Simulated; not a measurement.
Start from Cd in the hcp (Mg type) structure (space group P6_3/mmc, No. 194; a = 3.0159 Å, c = 5.8216 Å).

Perturbation: cell and atoms relaxed at a pressure of 22.5 GPa.

Levels (PAW, earlier PAW set): PBE (420 eV, no spin-orbit coupling); PBE+SOC (420 eV, noncollinear with spin-orbit coupling).

The geometry is relaxed with PBE.

- PBE pressure: 22.5 GPa

With PBE+SOC at the same geometry, the pressure drops by 0.2 GPa, from 22.5 GPa to 22.3 GPa.

Single points use the geometry relaxed with PBE. The spin-orbit shifts are approximate. Load acts through the strain it causes; cell and atoms are relaxed under it. No phonon test of stability was made. No other phases were tried under pressure.
